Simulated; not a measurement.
GaAs in the zinc blende type, held in plane at the (001) lattices named and relaxed along the normal at PBE; compressive side. Left out are strains over 5 %, unequal in-plane strains and gaps under 0.1 eV.

The numbers are results of PBE (plane waves to 420 eV, PAW), not measurements. No spin–orbit coupling; PBE gaps are too small against experiment.

```json
[
 {"in-plane lattice of": "GaP", "in-plane strain (%)": "-4.160", "PBE gap (eV)": "0.33"},
 {"in-plane lattice of": "AlP", "in-plane strain (%)": "-4.130", "PBE gap (eV)": "0.33"},
 {"in-plane lattice of": "AlAs -3 %", "in-plane strain (%)": "-3.280", "PBE gap (eV)": "0.31"},
 {"in-plane lattice of": "GaP +1 %", "in-plane strain (%)": "-3.200", "PBE gap (eV)": "0.30"},
 {"in-plane lattice of": "GaAs -3 %", "in-plane strain (%)": "-2.970", "PBE gap (eV)": "0.30"},
 {"in-plane lattice of": "GaP +2 %", "in-plane strain (%)": "-2.240", "PBE gap (eV)": "0.27"},
 {"in-plane lattice of": "GaAs -2 %", "in-plane strain (%)": "-1.970", "PBE gap (eV)": "0.26"},
 {"in-plane lattice of": "Ge -2 %", "in-plane strain (%)": "-1.640", "PBE gap (eV)": "0.24"},
 {"in-plane lattice of": "AlAs -1 %", "in-plane strain (%)": "-1.280", "PBE gap (eV)": "withheld"},
 {"in-plane lattice of": "GaAs -1 %", "in-plane strain (%)": "-0.9700", "PBE gap (eV)": "0.21"},
 {"in-plane lattice of": "AlAs", "in-plane strain (%)": "-0.2800", "PBE gap (eV)": "0.18"},
 {"in-plane lattice of": "ZnSe", "in-plane strain (%)": "-0.2200", "PBE gap (eV)": "0.18"}
]
```

Question: Fit y = a + b x to the rows shown by least squares, with x the second column and y the third, and predict the withheld row.

Answer: The fit gives a = 0.175 and b = -0.0394, with a root-mean-square miss of 0.006 on the rows shown. At x = -1.280 it predicts 0.23; the run gives 0.23, a miss of 0.00.
